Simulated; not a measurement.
F on the 1x1 (001) surface of tetragonal WSi2 (cut with top plane Si), one in a 1x1 cell, energies for each (10.4 Å²). Energies are against ½ F2(g), without zero-point or thermal terms; each row is named by its start.

Level of theory: PBE (plane waves to 420 eV, PAW).

Set-up: 7 atoms, 6.4 Å thick at the start under the adsorbate (thin: gaps and levels are the slab's own); mesh 10x10x1; 0.1 eV smearing; dipole correction on; 3 atoms held, the rest relaxed; each run with such symmetry as its start has; no spin, no spin-orbit, no U, no dispersion correction.

A negative adsorption energy means that the adsorbate is more stable on the surface than in its reference. Heights count from the host atoms within 0.3 Å of the top one.

| starting site | E_ads (eV) | height (Å) | nearest host atom (Å) | bonded to | Δ work function (eV) | lateral drift (Å) |
|---|---|---|---|---|---|---|
| over W at depth 1.3 Å | -2.45 | 1.07 | W 2.35 | W | 1.81 | 0.0 |
| top Si | -4.31 | 1.61 | Si 1.61 | Si | 2.15 | 0.0 |
| bridge Si-Si (span 3.2 Å) | -2.84 | 1.34 | Si 2.10 | Si | 1.50 | 0.0 |
